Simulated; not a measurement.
# GaN: response to strain

The reference is GaN in the zinc blende structure (space group F-43m, No. 216).

```xyz
2
Lattice="0.0000 2.2277 2.2277 2.2277 0.0000 2.2277 2.2277 2.2277 0.0000" Properties=species:S:1:pos:R:3 pbc="T T T"
Ga     0.0000     0.0000     0.0000
N      1.1138     1.1138     1.1138
```

Cartesian axes are those of the cell as printed.

Strains are applied to the cell and any free atomic positions relax; under biaxial strain the out-of-plane vector relaxes too.

Level of theory: DFT with LDA, PAW potentials and a 420 eV plane-wave cutoff, spin-orbit coupling left out.

Notes on the quantities. energy relative to the base: free energy F.

| variant | energy relative to the base | out-of-plane strain | band gap |
|---|---|---|---|
| base | 0 meV/atom | – | 1.96 eV |
| biaxial strain −2.50 %, plane normal [111], relaxed out of plane | +21 meV/atom | +1.19 % | 2.07 eV |
| biaxial strain −1.67 %, plane normal [111], relaxed out of plane | +9.3 meV/atom | +0.78 % | ? |
| biaxial strain −1.25 %, plane normal [111], relaxed out of plane | +5.2 meV/atom | +0.58 % | 2.03 eV |
| biaxial strain −0.42 %, plane normal [111], relaxed out of plane | +0.6 meV/atom | +0.19 % | 1.98 eV |
| biaxial strain +0.42 %, plane normal [111], relaxed out of plane | +0.5 meV/atom | -0.19 % | 1.88 eV |
| biaxial strain +0.83 %, plane normal [111], relaxed out of plane | ? | -0.37 % | 1.82 eV |
| biaxial strain +1.67 %, plane normal [111], relaxed out of plane | +8.7 meV/atom | -0.74 % | 1.67 eV |
| biaxial strain +2.08 %, plane normal [111], relaxed out of plane | +13 meV/atom | -0.91 % | ? |
| biaxial strain +2.50 %, plane normal [111], relaxed out of plane | +19 meV/atom | -1.09 % | 1.54 eV |

Task: Some entries are withheld; estimate them.

Result: 
- biaxial strain −1.67 %, plane normal [111], relaxed out of plane, band gap: 2.04 eV
- biaxial strain +0.83 %, plane normal [111], relaxed out of plane, energy relative to the base: +2.2 meV/atom
- biaxial strain +2.08 %, plane normal [111], relaxed out of plane, band gap: 1.61 eV

Gaps are read on the SCF mesh and a high-symmetry path. Whether these cells are dynamically stable was not tested. This is not the structure that GaN has at room temperature and ambient pressure.
